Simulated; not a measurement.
# AlCu: pressure series

The reference is AlCu (space group C2/m, No. 12; a = 11.952 Å, b = 4.061 Å, c = 6.831 Å, α = γ = 90.00°, β = 124.84°).

Cell and atoms are relaxed at each pressure.

Calculations: Kohn–Sham DFT with the PBEsol functional, run with PAW and 420 eV plane waves, no spin-orbit coupling.

Notes on the quantities. enthalpy: H = E + PV relative to the base's energy.

| change | enthalpy | density | shortest interatomic distance |
|---|---|---|---|
| base | – | 5.52 g/cm³ | 2.376 Å |
| pressure −2 GPa | -0.17 eV/atom | 5.43 g/cm³ | 2.389 Å |
| pressure −1 GPa | -0.09 eV/atom | 5.48 g/cm³ | 2.383 Å |
| pressure 0.3 GPa | +0.03 eV/atom | 5.54 g/cm³ | 2.375 Å |
| pressure 0.7 GPa | +0.06 eV/atom | 5.55 g/cm³ | 2.372 Å |
| pressure 1.5 GPa | +0.13 eV/atom | 5.59 g/cm³ | 2.367 Å |
| pressure 3 GPa | +0.25 eV/atom | 5.65 g/cm³ | 2.359 Å |
| pressure 5 GPa | +0.42 eV/atom | 5.73 g/cm³ | 2.348 Å |
| pressure 7.5 GPa | +0.62 eV/atom | 5.83 g/cm³ | 2.335 Å |
| pressure 10 GPa | +0.82 eV/atom | 5.92 g/cm³ | 2.324 Å |

Load acts through the strain it causes; cell and atoms are relaxed under it. No phonon test of stability was made. Competing high-pressure phases were not computed. The final runs are not spin-polarised.
